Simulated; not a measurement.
Base system: Ge in the diamond structure (space group Fd-3m, No. 227; a = 5.7001 Å).

It is then changed as follows: the cell is scaled by 0.9911 in all directions; the atoms relax in the strained cell.

Levels (PAW): PBE-D3(BJ) (420 eV, without spin-orbit coupling); r2SCAN (500 eV, spin-orbit coupling left out); HSE06 (420 eV, no SOC); PBE+SOC (420 eV, noncollinear with spin-orbit coupling); HSE06+SOC (420 eV, with spin-orbit coupling).

One geometry, relaxed with PBE-D3(BJ), under each level:

Notes on the quantities. electron mass: principal values; hole mass: degenerate bands, along [100].

The valence-band top lists the three highest levels at Γ (Kramers pairs under SOC), from the VBM.

```tsv
level	band gap	lowest conduction level above the VBM at special points	valence-band top at Γ	electron mass	hole mass
PBE-D3(BJ)	0.07 eV	Γ 0.07 eV; L 0.19 eV; X 0.74 eV; K 1.16 eV	0.00, 0.00, 0.00 eV	–	–
r2SCAN	(withheld)	(withheld)	–	(withheld)	(withheld)
HSE06	0.82 eV	Γ 0.91 eV; L 0.82 eV; X 1.26 eV	–	–	–
PBE+SOC	zero	–	–	–	–
HSE06+SOC	0.72 eV	Γ 0.81 eV; L 0.72 eV; X 1.15 eV	0.00, 0.00, -0.32 eV	–	–
```

Give the withheld r2SCAN results.


- r2SCAN, band gap: 0.48 eV
- r2SCAN, lowest conduction level above the VBM at special points: Γ 0.49 eV; L 0.48 eV; X 0.98 eV; K 1.40 eV
- r2SCAN, electron mass: 0.081, 0.081, 1.6 mₑ
- r2SCAN, hole mass: 0.023, 0.21, 0.21 mₑ

The other levels were not relaxed again; they use the same geometry. HSE06 was sampled on its mesh, a few special points and the semilocal edge points, so its gap is an upper bound. Differences between runs with and without spin-orbit coupling are approximate. Masses are band curvatures over ±0.01 Å⁻¹ around the edge. Each relaxation kept the symmetry of its starting cell; stability was not tested. The base started in C2/m and relaxed to Fd-3m at this level. Whether a small gap is open or closed can change with the level of theory.
